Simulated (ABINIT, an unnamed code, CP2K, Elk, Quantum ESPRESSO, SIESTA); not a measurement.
**One structure in several programs: AlFe (P1, 2 atoms in the cell)**

Self-consistent single point, at a second geometry (lattice scaled by 0.98). First geometry:

```yaml
crystal:
  lattice:
    - [2.84551, 0.00000, 0.00000]
    - [0.00000, 2.84551, 0.00000]
    - [0.00000, 0.00000, 2.84551]
  atoms:
    - { symbol: Al, position: [0.00287, 0.99805, 0.00256] }
    - { symbol: Fe, position: [0.49713, 0.50195, 0.49744], spin: 4.0 }
```
(The spins are starting values, not results.)

Shared settings, as the unnamed code writes them: kpoints.mp_grid.grid = 7 7 7; scf.occupations.method = gaussian; scf.occupations.width = 0.01 Ry. Potentials and cutoffs stand in the table.

```tsv
code	model	ΔF from the first geometry (meV/atom)	pressure (GPa)	largest force (eV/Å)	size of the net moment (μB/atom)	cutoff
Quantum ESPRESSO	PBE, GBRV 1.5 ultrasoft (PBE) pseudopotentials	51.8	19.22	0.260	0.28	50 Ry
SIESTA	GGA PBE, numerical atomic orbitals DZP, PseudoDojo PBE standard norm-conserving potentials (rewritten from UPF to PSML)	47.0	18.02	0.265	0.31	grid 300 Ry
CP2K	PBE, GPW, DZVP-MOLOPT-SR-GTH basis, GTH-PBE potentials (GTH_POTENTIALS)	58.8	17.65	0.275	0.00	grid 600 Ry
unnamed code	PBE, PAW files	50.7	19.00	0.257	0.27	30.9 Ry
Elk	PBE, all-electron FP-LAPW, Elk's shipped species files, APW+lo basis with extra local orbitals	–	–	–	0.27	rgkmax 7.5
ABINIT	PBE, norm-conserving pseudopotentials (PseudoDojo nc-sr-05 PBE standard)	51.7	19.23	0.260	0.31	90 Ry
```

A dash marks a value that a program does not give, or that is left out as unsure.

The net moments differ, which can mean other magnetic states; other values may part for that reason too.

On the unnamed code's run: the moments shrank to a small part of their start, a low-spin state that need not be the lowest.

The spread over the programs that give each value: ΔF from the first geometry within 11.8 meV/atom; pressure within 1.58 GPa; largest force within 0.018 eV/Å; size of the net moment within 0.31 μB/atom.

SIESTA and CP2K use small atom-centred bases, whose incompleteness enters pressures, forces and empty levels differently from a plane-wave cutoff. Elk treats all electrons, but the usual bases taken here (sphere radii, linearisation, local orbitals, empty states) were not tested for convergence, so the values are no reference for the others. The unnamed code's pressure is given at a fixed set of plane waves, as the other plane-wave codes print theirs; with its correction for the finite basis it is 19.11 GPa. In the pressure, SIESTA (by 1.20) and CP2K (by 1.57) lie more than 1 GPa from the median of the plane-wave programs.

The starting cell comes from a database of computed structures (which also holds hypothetical and non-ambient phases and stackings), without a prior relaxation at this level. Its atoms were displaced at random from the sites of space group no. 221. For this run, on top of that: lattice scaled by 0.98.

Left out of this page: GPAW (unsound by tests on forces, stress, charge or solver warnings).

Keys are those of the unnamed code.
